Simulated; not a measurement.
**Mg3Sb2, pressure series**

Base system: Mg$_{3}$Sb$_{2}$ (space group P-3m1, No. 164; a = 4.596 Å, c = 7.272 Å).

Cell and atoms are relaxed at each pressure.

All numbers come from DFT with PBE, PAW potentials and a 420 eV plane-wave cutoff, spin-orbit coupling left out.

```tsv
case	density	band gap
base	3.95 g/cm³	0.15 eV
pressure −2 GPa	[?]	[?]
pressure −1 GPa	3.85 g/cm³	[?]
pressure 1.8 GPa	4.11 g/cm³	0.17 eV
pressure 4.2 GPa	[?]	0.15 eV
pressure 9 GPa	4.61 g/cm³	zero
pressure 18 GPa	5.09 g/cm³	zero
pressure 30 GPa	5.59 g/cm³	zero
pressure 45 GPa	6.10 g/cm³	zero
pressure 60 GPa	6.53 g/cm³	zero
```

### Question
Some entries are withheld; estimate them.

### Answer

- pressure −2 GPa, density: 3.74 g/cm³
- pressure −2 GPa, band gap: 0.12 eV
- pressure −1 GPa, band gap: 0.14 eV
- pressure 4.2 GPa, density: 4.30 g/cm³

With Sb present, leaving out spin-orbit coupling can change the band edges. Load acts through the strain it causes; cell and atoms are relaxed under it. No phonon test of stability was made. No other phases were tried under pressure. All final runs are without spin polarisation. A zero or small gap of Mg3Sb2 can be the functional's error rather than a property of the material.
